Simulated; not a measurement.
Consider the energy of Ge4N8Si2 over its parted end members. Reaction: 1/3 Si3N4 (Fd-3m) + 2/3 Ge3N4 (Fd-3m) → Si(GeN2)2 (spinel). A negative value means that the right-hand side lies lower. The value is per atom of the right-hand side.

Si(GeN2)2 (spinel, Fd-3m), 14 atoms in the cell; this is a hypothetical ordered cell made by substitution in a spinel nitride, with Si on all tetrahedral and Ge on all octahedral sites, k-point mesh 8×8×8 on the run's own vectors.
```
Ge2N4Si
1.0
    0.00000     4.06922     4.06922
    4.06922     0.00000     4.06922
    4.06922     4.06922     0.00000
Ge Si N
4 2 8
Direct
  0.62500   0.62500   0.62500
  0.62500   0.12500   0.62500
  0.12500   0.62500   0.62500
  0.62500   0.62500   0.12500
  0.00000   0.00000   0.00000
  0.25000   0.25000   0.25000
  0.37845   0.37845   0.86464
  0.87155   0.87155   0.87155
  0.37845   0.86464   0.37845
  0.38536   0.87155   0.87155
  0.86464   0.37845   0.37845
  0.87155   0.38536   0.87155
  0.37845   0.37845   0.37845
  0.87155   0.87155   0.38536
```

Si3N4 (Fd-3m), 14 atoms in the cell; this is the spinel form, its cell made by substitution in a spinel nitride and then relaxed, k-point mesh 8×8×8 on the run's own vectors.
```
N4Si3
1.0
    0.00000     3.89467     3.89467
    3.89467     0.00000     3.89467
    3.89467     3.89467     0.00000
Si N
6 8
Direct
  0.62500   0.62500   0.62500
  0.62500   0.12500   0.62500
  0.12500   0.62500   0.62500
  0.62500   0.62500   0.12500
  0.00000   0.00000   0.00000
  0.25000   0.25000   0.25000
  0.38246   0.38246   0.85263
  0.86754   0.86754   0.86754
  0.38246   0.85263   0.38246
  0.39737   0.86754   0.86754
  0.85263   0.38246   0.38246
  0.86754   0.39737   0.86754
  0.38246   0.38246   0.38246
  0.86754   0.86754   0.39737
```

Ge3N4 (Fd-3m), 14 atoms in the cell; this is a cell from a database of computed structures that this text hasn't matched to a measured one, k-point mesh 8×8×8 on the run's own vectors.
```
CELL_PARAMETERS angstrom
      0.00000     4.15638     4.15638
      4.15638     0.00000     4.15638
      4.15638     4.15638     0.00000
ATOMIC_POSITIONS crystal
  Ge 0.62500 0.62500 0.62500
  Ge 0.62500 0.12500 0.62500
  Ge 0.12500 0.62500 0.62500
  Ge 0.62500 0.62500 0.12500
  Ge 0.00000 0.00000 0.00000
  Ge 0.25000 0.25000 0.25000
  N  0.38321 0.38321 0.85037
  N  0.86679 0.86679 0.86679
  N  0.38321 0.85037 0.38321
  N  0.39963 0.86679 0.86679
  N  0.85037 0.38321 0.38321
  N  0.86679 0.39963 0.86679
  N  0.38321 0.38321 0.38321
  N  0.86679 0.86679 0.39963
```

All numbers come from an electronic-structure code, plane waves with PAW, the program's default PAW set, cutoff 420 eV. The structures are at rest with PBE; other levels are single points on them. HSE06 runs on coarser k-point meshes, mended by the PBE difference between the two meshes. Neutral cells; Fermi-Dirac smearing of at most 0.05 eV in the solids, energies taken to zero width. The lattices are those relaxed with PBE, so at other levels the solids can be strained. A dispersion term (D3(BJ), or D4 for r2SCAN) was computed beside these levels and is taken off wherever the name lacks it. Static lattices, no vibrational contributions. The structures are the rest points that the relaxations reached, not proven lowest.

### Question
Predict the value from HSE06.

### Answer
87 meV/atom, for 1/3 Si3N4 (Fd-3m) + 2/3 Ge3N4 (Fd-3m) → Si(GeN2)2 (spinel).
